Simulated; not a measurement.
A 72-atom cell of H on the O site in alpha quartz, charge 0, off equilibrium (a step of a relaxation). Computed with PBE, PAW (plane waves to 420 eV). 2×2×2 Γ-centred k-points, spin-polarised from a moment of 1 μB. The relaxation began from the geometry relaxed at the charge before, with small random moves.

```
72
Lattice="10.042 0.000 0.000 -5.021 8.697 0.000 0.000 0.000 11.019" Properties=species:S:1:pos:R:3 pbc="T T T"
Si    -1.223     2.057     1.771
Si     2.413    -0.058     3.658
Si     1.331     2.323     0.010
H     -1.016     3.337     2.846
O      0.328     1.896     1.194
O      1.436     0.990     4.394
O      0.789     3.527     4.651
O      3.311     0.693     2.519
O      2.789     2.559     0.686
Si    -1.215     2.072     7.347
Si     2.343    -0.008     9.191
Si     1.330     2.186     5.544
O     -1.071     3.232     8.477
O      0.213     1.796     6.634
O      1.395     1.102     9.924
O      0.816     3.670    10.320
O      3.273     0.695     8.058
O      2.730     2.548     6.205
Si    -3.704     6.375     1.824
Si    -0.044     4.388     3.668
Si    -1.216     6.628    -0.019
O     -3.574     7.537     2.947
O     -2.274     6.114     1.090
O     -1.114     5.338     4.388
O     -1.615     7.944     4.736
O      0.803     5.121     2.560
O      0.222     6.921     0.689
Si    -3.713     6.409     7.354
Si    -0.124     4.356     9.165
Si    -1.193     6.592     5.530
O     -3.627     7.571     8.493
O     -2.255     6.168     6.673
O     -1.066     5.474     9.858
O     -1.726     8.005    10.330
O      0.841     5.019     8.036
O      0.283     6.824     6.169
Si     3.825     2.075     1.842
Si     7.389     0.002     3.724
Si     6.301     2.299    -0.001
O      3.912     3.232     2.984
O      5.286     1.814     1.168
O      6.418     1.100     4.396
O      5.857     3.626     4.800
O      8.397     0.891     2.759
O      7.787     2.628     0.733
Si     3.785     2.078     7.370
Si     7.409    -0.004     9.185
Si     6.272     2.252     5.550
O      3.908     3.239     8.490
O      5.239     1.810     6.678
O      6.477     1.113     9.920
O      5.832     3.671    10.310
O      8.337     0.691     8.057
O      7.778     2.517     6.221
Si     1.338     6.479     1.780
Si     4.891     4.339     3.673
Si     3.833     6.623    -0.022
O      1.517     7.666     2.881
O      2.754     6.126     1.087
O      3.937     5.472     4.364
O      3.328     8.007     4.834
O      5.847     4.991     2.493
O      5.263     6.872     0.700
Si     1.335     6.411     7.351
Si     4.892     4.353     9.166
Si     3.832     6.618     5.517
O      1.433     7.582     8.479
O      2.780     6.134     6.657
O      3.949     5.492     9.838
O      3.332     8.026    10.328
O      5.851     5.008     8.023
O      5.282     6.888     6.195
```

### Question
Which atoms (counted from 1) feel the largest forces, and how much energy is released by the end of this relaxation?

### Answer

```csv
atom,Fx,Fy,Fz,size (eV/Å)
O7,2.50,-2.51,3.01,4.65
O45,-2.55,-0.12,-2.55,3.61
Si12,-1.62,0.71,-2.79,3.30
O24,-0.72,2.33,1.98,3.14
O26,1.75,1.74,-1.63,2.95
```
Relaxation lowers the energy by 1.59 eV.
